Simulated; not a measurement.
## A computed series for TiAl3: alloy series

The reference is TiAl3 (space group I4/mmm, No. 139; a = 3.846 Å, c = 8.620 Å).

The other end (x = 1) is Lu₃Ti (space group I4/mmm, No. 139; a hypothetical phase, not in the database extracts checked): 25.56 Å³/atom, gap zero; this end may not be an ambient phase.

Lu replaces a fraction x of Al; each row is one arrangement (x, atoms in the cell, starting space group or random), fully relaxed.

Computed with PBE (PAW; 420 eV plane waves; no SOC).

Notes on the quantities. mixing energy: to 0.01 eV only: unlike meshes or grids; against an end that may be hypothetical.

```csv
change,mixing energy,shortest interatomic distance
base,–,2.719 Å
"x(Lu) = 0.167, 8 atoms, P4/mmm",-0.02 eV/atom,2.848 Å
"x(Lu) = 0.167, 8 atoms, C222",+0.10 eV/atom,2.805 Å
"x(Lu) = 0.5, 8 atoms, P-4m2",-0.02 eV/atom,3.002 Å
"x(Lu) = 0.5, 8 atoms, C222 (arrangement B)",-0.02 eV/atom,3.012 Å
"x(Lu) = 0.5, 8 atoms, C222 (arrangement A)",+0.03 eV/atom,2.953 Å
"x(Lu) = 0.833, 8 atoms, P4/mmm",-0.03 eV/atom,3.155 Å
"x(Lu) = 0.833, 8 atoms, Cmmm",+0.02 eV/atom,3.144 Å
```

Each cell is one ordered arrangement of few atoms, which overstates ordering effects compared with a random alloy. Whether these cells are dynamically stable was not tested. All final runs are without spin polarisation. An odd electron count without spin: TiAl3 and Lu3Ti. LuTi2Al5, Lu3Ti, Lu3Ti2Al3 and Lu5Ti2Al have a high density of states at the Fermi level and may be magnetic at this level.
